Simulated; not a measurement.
The (111) surface of tetragonal SrTiO3 in its 1x1 cell (cut with top plane 2 O + 2 Sr, bottom plane 2 O + 2 Sr), relaxed from an ideal cut (the real face may reconstruct), outermost plane spacing 0.73 Å in the ideal cut (one of several cuts of this face), with 2 Sr, 2 O a cell over the bulk's ratio

Method: PBE (plane waves to 420 eV, PAW).

Model: 64-atom slab, O38Sr14Ti12, 10.6 Å thick at the start, 4x3x1 mesh, Fermi-Dirac 0.025 eV, dipole correction, all atoms relaxed; held to the part of the start's symmetry that mesh and held atoms allow; no spin, no spin-orbit, no U.

```
Item                                                                    Value
-----------------------------------------------  ----------------------------
gap of the slab on its k-mesh                                         2.11 eV
highest filled level below the top vacuum level                       4.35 eV
energy released by relaxation                                         9.56 eV
cost                                             very roughly 80 core-minutes
```
